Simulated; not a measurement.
A periodic model of liquid or glassy (it is in mid-quench) Zr24O36: The frame is taken from the quench, at a set temperature of 1885 K (mean kinetic temperature of the ramp that ends there 2080 K), run with the CHGNet potential and a short-range wall. O atoms were pushed apart under 1.9 Å during the dynamics, to hinder bonds among them. The volume is set by the preparation, not predicted. It is a model cell: composition and starting density were chosen by hand, and all elements were melted together. Formal charges leave 24 electrons over. Levels lie close to the Fermi energy in this frame, and no moments were tried. The stretch lasted under a few ps.

```yaml
crystal:
  lattice:
    - [9.17592, 0.00000, 0.00000]
    - [0.00000, 9.17592, 0.00000]
    - [0.00000, 0.00000, 9.17592]
  atoms:
    - { symbol: Zr, position: [0.22171, 0.84159, 0.83834] }
    - { symbol: Zr, position: [0.77414, 0.83281, 0.58448] }
    - { symbol: Zr, position: [0.60908, 0.29109, 0.47425] }
    - { symbol: Zr, position: [0.55422, 0.72688, 0.80767] }
    - { symbol: Zr, position: [0.66712, 0.96576, 0.30969] }
    - { symbol: Zr, position: [0.96480, 0.81919, 0.17302] }
    - { symbol: Zr, position: [0.38690, 0.73744, 0.09545] }
    - { symbol: Zr, position: [0.56624, 0.38778, 0.80244] }
    - { symbol: Zr, position: [0.11505, 0.78994, 0.52013] }
    - { symbol: Zr, position: [0.27198, 0.36184, 0.58719] }
    - { symbol: Zr, position: [0.34625, 0.13088, 0.88103] }
    - { symbol: Zr, position: [0.89209, 0.63081, 0.93409] }
    - { symbol: Zr, position: [0.69369, 0.59414, 0.26683] }
    - { symbol: Zr, position: [0.10095, 0.35555, 0.93368] }
    - { symbol: Zr, position: [0.63077, 0.04159, 0.77195] }
    - { symbol: Zr, position: [0.08316, 0.52018, 0.24561] }
    - { symbol: Zr, position: [0.37996, 0.04086, 0.54166] }
    - { symbol: Zr, position: [0.01655, 0.15951, 0.36295] }
    - { symbol: Zr, position: [0.41766, 0.35711, 0.12513] }
    - { symbol: Zr, position: [0.29448, 0.03099, 0.21858] }
    - { symbol: Zr, position: [0.86114, 0.45560, 0.55848] }
    - { symbol: Zr, position: [0.91913, 0.10138, 0.75607] }
    - { symbol: Zr, position: [0.37954, 0.65193, 0.46591] }
    - { symbol: Zr, position: [0.77075, 0.27819, 0.10413] }
    - { symbol: O, position: [0.58069, 0.73276, 0.53695] }
    - { symbol: O, position: [0.09016, 0.02765, 0.19479] }
    - { symbol: O, position: [0.49338, 0.54442, 0.27150] }
    - { symbol: O, position: [0.98832, 0.31167, 0.19418] }
    - { symbol: O, position: [0.13950, 0.08327, 0.83008] }
    - { symbol: O, position: [0.40738, 0.90691, 0.70702] }
    - { symbol: O, position: [0.74257, 0.26932, 0.72466] }
    - { symbol: O, position: [0.91043, 0.68721, 0.47031] }
    - { symbol: O, position: [0.25513, 0.22903, 0.06238] }
    - { symbol: O, position: [0.71262, 0.57148, 0.74743] }
    - { symbol: O, position: [0.97017, 0.89988, 0.68240] }
    - { symbol: O, position: [0.00301, 0.54122, 0.73323] }
    - { symbol: O, position: [0.75665, 0.40009, 0.34774] }
    - { symbol: O, position: [0.60953, 0.98461, 0.54696] }
    - { symbol: O, position: [0.47775, 0.22095, 0.68303] }
    - { symbol: O, position: [0.73811, 0.08390, 0.95525] }
    - { symbol: O, position: [0.60097, 0.42138, 0.01734] }
    - { symbol: O, position: [0.47425, 0.46583, 0.51565] }
    - { symbol: O, position: [0.32130, 0.92558, 0.02076] }
    - { symbol: O, position: [0.74294, 0.80468, 0.16612] }
    - { symbol: O, position: [0.41326, 0.17280, 0.36755] }
    - { symbol: O, position: [0.23137, 0.73248, 0.27261] }
    - { symbol: O, position: [0.46026, 0.84832, 0.28389] }
    - { symbol: O, position: [0.85494, 0.39210, 0.95160] }
    - { symbol: O, position: [0.99443, 0.26549, 0.58650] }
    - { symbol: O, position: [0.87761, 0.97878, 0.41535] }
    - { symbol: O, position: [0.31162, 0.39198, 0.81463] }
    - { symbol: O, position: [0.05294, 0.80716, 0.97256] }
    - { symbol: O, position: [0.33450, 0.66107, 0.81105] }
    - { symbol: O, position: [0.91700, 0.60229, 0.13683] }
    - { symbol: O, position: [0.21954, 0.51426, 0.08324] }
    - { symbol: O, position: [0.66236, 0.16615, 0.26321] }
    - { symbol: O, position: [0.19731, 0.32172, 0.38701] }
    - { symbol: O, position: [0.16815, 0.02835, 0.45373] }
    - { symbol: O, position: [0.17701, 0.57192, 0.56114] }
    - { symbol: O, position: [0.77688, 0.80205, 0.90678] }
```

Method: PBE, scalar-relativistic without spin-orbit coupling (plane waves to 420 eV, PAW). Sampling: one k-point at (1/4, 1/4, 1/4); Fermi-Dirac width 0.1 eV; no spin polarisation. One k-point is coarse where levels lie close to the Fermi energy, as here: forces can move by some tenths of an eV/Å on a denser mesh.

Q: What static pressure (without the ions' kinetic part) does the frame have on this sampling and cutoff?

A: 85.6 kbar

Q: Give the DFT forces beside those of the CHGNet potential, and the mean absolute difference of the components.

A: 
```json
[
 {"atom": "Zr1", "Fx": "-2.34", "Fy": "-0.78", "Fz": "-2.46", "Fx CHGNet": "-1.39", "Fy CHGNet": "-0.19", "Fz CHGNet": "-2.13"},
 {"atom": "Zr2", "Fx": "0.87", "Fy": "-0.43", "Fz": "0.11", "Fx CHGNet": "0.50", "Fy CHGNet": "-0.87", "Fz CHGNet": "-0.50"},
 {"atom": "Zr3", "Fx": "-0.71", "Fy": "-1.85", "Fz": "0.27", "Fx CHGNet": "-0.85", "Fy CHGNet": "-2.11", "Fz CHGNet": "-0.19"},
 {"atom": "Zr4", "Fx": "1.53", "Fy": "-0.04", "Fz": "-1.13", "Fx CHGNet": "0.42", "Fy CHGNet": "0.38", "Fz CHGNet": "-0.94"},
 {"atom": "Zr5", "Fx": "-0.88", "Fy": "-2.57", "Fz": "-0.14", "Fx CHGNet": "-0.55", "Fy CHGNet": "-1.95", "Fz CHGNet": "0.32"},
 {"atom": "Zr6", "Fx": "1.52", "Fy": "3.46", "Fz": "1.68", "Fx CHGNet": "1.00", "Fy CHGNet": "3.13", "Fz CHGNet": "1.40"},
 {"atom": "Zr7", "Fx": "-0.18", "Fy": "-2.84", "Fz": "2.12", "Fx CHGNet": "0.43", "Fy CHGNet": "-3.44", "Fz CHGNet": "1.68"},
 {"atom": "Zr8", "Fx": "0.16", "Fy": "1.34", "Fz": "0.07", "Fx CHGNet": "0.08", "Fy CHGNet": "1.27", "Fz CHGNet": "-0.46"},
 {"atom": "Zr9", "Fx": "-2.64", "Fy": "1.23", "Fz": "-0.98", "Fx CHGNet": "-1.11", "Fy CHGNet": "0.10", "Fz CHGNet": "-0.46"},
 {"atom": "Zr10", "Fx": "-0.33", "Fy": "0.87", "Fz": "0.11", "Fx CHGNet": "-0.89", "Fy CHGNet": "0.48", "Fz CHGNet": "0.18"},
 {"atom": "Zr11", "Fx": "1.33", "Fy": "0.28", "Fz": "-0.52", "Fx CHGNet": "1.52", "Fy CHGNet": "0.82", "Fz CHGNet": "-0.97"},
 {"atom": "Zr12", "Fx": "-1.10", "Fy": "-1.00", "Fz": "-7.80", "Fx CHGNet": "0.17", "Fy CHGNet": "-1.58", "Fz CHGNet": "-8.00"},
 {"atom": "Zr13", "Fx": "1.29", "Fy": "2.55", "Fz": "-0.12", "Fx CHGNet": "2.30", "Fy CHGNet": "2.16", "Fz CHGNet": "-0.60"},
 {"atom": "Zr14", "Fx": "0.79", "Fy": "0.31", "Fz": "-0.25", "Fx CHGNet": "-0.66", "Fy CHGNet": "0.83", "Fz CHGNet": "-0.68"},
 {"atom": "Zr15", "Fx": "-1.95", "Fy": "0.80", "Fz": "2.08", "Fx CHGNet": "-1.34", "Fy CHGNet": "0.82", "Fz CHGNet": "0.60"},
 {"atom": "Zr16", "Fx": "2.01", "Fy": "-0.96", "Fz": "3.19", "Fx CHGNet": "2.03", "Fy CHGNet": "-1.53", "Fz CHGNet": "3.40"},
 {"atom": "Zr17", "Fx": "-1.56", "Fy": "-0.91", "Fz": "-0.44", "Fx CHGNet": "-1.06", "Fy CHGNet": "0.36", "Fz CHGNet": "0.12"},
 {"atom": "Zr18", "Fx": "-0.17", "Fy": "1.11", "Fz": "1.31", "Fx CHGNet": "-0.47", "Fy CHGNet": "1.57", "Fz CHGNet": "1.16"},
 {"atom": "Zr19", "Fx": "0.18", "Fy": "0.63", "Fz": "1.43", "Fx CHGNet": "-0.13", "Fy CHGNet": "1.77", "Fz CHGNet": "1.09"},
 {"atom": "Zr20", "Fx": "2.09", "Fy": "-0.06", "Fz": "1.04", "Fx CHGNet": "2.48", "Fy CHGNet": "0.38", "Fz CHGNet": "1.52"},
 {"atom": "Zr21", "Fx": "1.52", "Fy": "1.19", "Fz": "4.29", "Fx CHGNet": "1.64", "Fy CHGNet": "0.74", "Fz CHGNet": "3.33"},
 {"atom": "Zr22", "Fx": "1.84", "Fy": "1.58", "Fz": "0.24", "Fx CHGNet": "0.82", "Fy CHGNet": "1.71", "Fz CHGNet": "0.58"},
 {"atom": "Zr23", "Fx": "2.27", "Fy": "2.03", "Fz": "-1.98", "Fx CHGNet": "0.48", "Fy CHGNet": "1.81", "Fz CHGNet": "-1.95"},
 {"atom": "Zr24", "Fx": "0.98", "Fy": "-1.55", "Fz": "-1.31", "Fx CHGNet": "0.50", "Fy CHGNet": "-1.80", "Fz CHGNet": "-0.10"},
 {"atom": "O25", "Fx": "-0.77", "Fy": "-1.84", "Fz": "-0.06", "Fx CHGNet": "-0.71", "Fy CHGNet": "-1.87", "Fz CHGNet": "0.60"},
 {"atom": "O26", "Fx": "-2.46", "Fy": "-0.57", "Fz": "-0.89", "Fx CHGNet": "-2.49", "Fy CHGNet": "-0.92", "Fz CHGNet": "-1.22"},
 {"atom": "O27", "Fx": "-2.30", "Fy": "0.61", "Fz": "-1.51", "Fx CHGNet": "-3.14", "Fy CHGNet": "0.37", "Fz CHGNet": "-1.57"},
 {"atom": "O28", "Fx": "-0.78", "Fy": "-0.20", "Fz": "-0.81", "Fx CHGNet": "-0.05", "Fy CHGNet": "0.11", "Fz CHGNet": "-0.69"},
 {"atom": "O29", "Fx": "-1.90", "Fy": "0.76", "Fz": "-0.11", "Fx CHGNet": "-1.29", "Fy CHGNet": "0.11", "Fz CHGNet": "-0.13"},
 {"atom": "O30", "Fx": "1.23", "Fy": "0.31", "Fz": "3.44", "Fx CHGNet": "0.97", "Fy CHGNet": "-0.08", "Fz CHGNet": "2.50"},
 {"atom": "O31", "Fx": "0.30", "Fy": "-1.01", "Fz": "-2.18", "Fx CHGNet": "0.14", "Fy CHGNet": "-0.47", "Fz CHGNet": "-1.44"},
 {"atom": "O32", "Fx": "-0.76", "Fy": "-2.64", "Fz": "-1.17", "Fx CHGNet": "-0.40", "Fy CHGNet": "-0.99", "Fz CHGNet": "0.01"},
 {"atom": "O33", "Fx": "-1.42", "Fy": "-0.75", "Fz": "0.15", "Fx CHGNet": "-1.00", "Fy CHGNet": "-0.79", "Fz CHGNet": "0.73"},
 {"atom": "O34", "Fx": "-0.37", "Fy": "-0.22", "Fz": "-0.11", "Fx CHGNet": "-0.46", "Fy CHGNet": "-1.19", "Fz CHGNet": "-0.09"},
 {"atom": "O35", "Fx": "1.81", "Fy": "-0.57", "Fz": "-0.11", "Fx CHGNet": "1.45", "Fy CHGNet": "-0.24", "Fz CHGNet": "-0.21"},
 {"atom": "O36", "Fx": "-0.98", "Fy": "-0.60", "Fz": "2.82", "Fx CHGNet": "-1.75", "Fy CHGNet": "-0.58", "Fz CHGNet": "2.31"},
 {"atom": "O37", "Fx": "0.93", "Fy": "0.12", "Fz": "-0.64", "Fx CHGNet": "0.84", "Fy CHGNet": "0.41", "Fz CHGNet": "-0.09"},
 {"atom": "O38", "Fx": "0.40", "Fy": "2.92", "Fz": "-2.24", "Fx CHGNet": "0.62", "Fy CHGNet": "2.15", "Fz CHGNet": "-2.08"},
 {"atom": "O39", "Fx": "-1.04", "Fy": "-1.68", "Fz": "-1.52", "Fx CHGNet": "-0.83", "Fy CHGNet": "-1.40", "Fz CHGNet": "-1.10"},
 {"atom": "O40", "Fx": "1.97", "Fy": "1.73", "Fz": "0.81", "Fx CHGNet": "1.54", "Fy CHGNet": "1.92", "Fz CHGNet": "1.20"},
 {"atom": "O41", "Fx": "-0.37", "Fy": "0.09", "Fz": "1.49", "Fx CHGNet": "-0.11", "Fy CHGNet": "-0.24", "Fz CHGNet": "0.91"},
 {"atom": "O42", "Fx": "-0.37", "Fy": "-2.65", "Fz": "2.53", "Fx CHGNet": "-0.54", "Fy CHGNet": "-2.17", "Fz CHGNet": "1.82"},
 {"atom": "O43", "Fx": "0.44", "Fy": "2.11", "Fz": "-1.09", "Fx CHGNet": "-0.06", "Fy CHGNet": "2.09", "Fz CHGNet": "-0.48"},
 {"atom": "O44", "Fx": "-0.67", "Fy": "0.15", "Fz": "2.28", "Fx CHGNet": "-0.41", "Fy CHGNet": "0.37", "Fz CHGNet": "1.76"},
 {"atom": "O45", "Fx": "0.85", "Fy": "0.60", "Fz": "-1.35", "Fx CHGNet": "1.34", "Fy CHGNet": "0.55", "Fz CHGNet": "-0.87"},
 {"atom": "O46", "Fx": "-1.93", "Fy": "-1.08", "Fz": "1.39", "Fx CHGNet": "-1.74", "Fy CHGNet": "-1.09", "Fz CHGNet": "0.60"},
 {"atom": "O47", "Fx": "1.17", "Fy": "1.49", "Fz": "-0.42", "Fx CHGNet": "0.70", "Fy CHGNet": "1.12", "Fz CHGNet": "-0.03"},
 {"atom": "O48", "Fx": "2.68", "Fy": "1.21", "Fz": "-1.08", "Fx CHGNet": "3.06", "Fy CHGNet": "1.42", "Fz CHGNet": "-1.67"},
 {"atom": "O49", "Fx": "0.04", "Fy": "-0.56", "Fz": "-0.20", "Fx CHGNet": "-0.34", "Fy CHGNet": "-0.72", "Fz CHGNet": "-0.15"},
 {"atom": "O50", "Fx": "-0.62", "Fy": "-0.07", "Fz": "-0.62", "Fx CHGNet": "-0.53", "Fy CHGNet": "-0.23", "Fz CHGNet": "-0.52"},
 {"atom": "O51", "Fx": "-1.09", "Fy": "-1.63", "Fz": "0.62", "Fx CHGNet": "-0.61", "Fy CHGNet": "-1.30", "Fz CHGNet": "0.84"},
 {"atom": "O52", "Fx": "-0.47", "Fy": "-1.22", "Fz": "0.98", "Fx CHGNet": "-0.45", "Fy CHGNet": "-0.61", "Fz CHGNet": "0.75"},
 {"atom": "O53", "Fx": "0.63", "Fy": "0.69", "Fz": "1.36", "Fx CHGNet": "1.22", "Fy CHGNet": "0.31", "Fz CHGNet": "1.17"},
 {"atom": "O54", "Fx": "-1.30", "Fy": "-1.00", "Fz": "3.37", "Fx CHGNet": "-1.20", "Fy CHGNet": "-1.07", "Fz CHGNet": "3.71"},
 {"atom": "O55", "Fx": "1.09", "Fy": "-0.61", "Fz": "-1.14", "Fx CHGNet": "1.67", "Fy CHGNet": "-0.62", "Fz CHGNet": "-1.34"},
 {"atom": "O56", "Fx": "-0.09", "Fy": "1.15", "Fz": "0.44", "Fx CHGNet": "-0.53", "Fy CHGNet": "0.76", "Fz CHGNet": "0.79"},
 {"atom": "O57", "Fx": "-1.44", "Fy": "0.92", "Fz": "-1.56", "Fx CHGNet": "-1.74", "Fy CHGNet": "1.13", "Fz CHGNet": "-1.20"},
 {"atom": "O58", "Fx": "1.50", "Fy": "-1.47", "Fz": "0.58", "Fx CHGNet": "0.88", "Fy CHGNet": "-1.71", "Fz CHGNet": "0.49"},
 {"atom": "O59", "Fx": "1.66", "Fy": "1.09", "Fz": "-2.24", "Fx CHGNet": "2.66", "Fy CHGNet": "0.47", "Fz CHGNet": "-1.70"},
 {"atom": "O60", "Fx": "-2.09", "Fy": "0.02", "Fz": "-1.99", "Fx CHGNet": "-2.63", "Fy CHGNet": "0.16", "Fz CHGNet": "-1.99"}
]
```
(forces in eV/Å)
Mean absolute difference 0.436 eV/Å against an r.m.s. DFT component of 1.55 eV/Å.
